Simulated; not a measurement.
# MgB₄ (Pnma, No. 62): bulk modulus B0 by level of theory

No measured value is used here.

```csv
level (code),value (GPa),cell (Å³/atom)
LDA,167,8.60
PBEsol,159,8.83
r²SCAN,(withheld),8.88
```

### Question
What belongs in the gaps?

### Answer

- r²SCAN, value (GPa): 162

Each level is taken at its own relaxed cell. Cutoffs differ between the levels. The program's density-functional and Hartree–Fock values are scalar-relativistic unless marked +SOC, with PAW data made under PBE.
